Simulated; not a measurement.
Start from KTaO3 in the cubic perovskite structure (space group Pm-3m, No. 221; a = 4.024 Å). Axes: x, y, z lie along the cube axes.

All numbers come from PBE, no SOC.

Now apply this change: a pure shear with ε_xy = ε_yx = 0.0200; the atoms relax in the strained cell.

Question: Predict the stress tensor and what it implies for the stiffness.

Answer: Stress of the strained cell less that of the base (GPa, compression positive):
```
   0.07   -3.95    0.00
  -3.95    0.07    0.00
   0.00    0.00    0.05
```

Then −Δσ/γ with γ = 2ε = 0.0400 gives secant stiffness values (nonlinear terms included at this strain): C66 ≈ 99 GPa.

As a check, the harmonic strain energy −½ V₀ Δσ:ε is 6.4 meV/atom; the computed energy rise is 6.5 meV/atom.

No phonon test of stability was made.
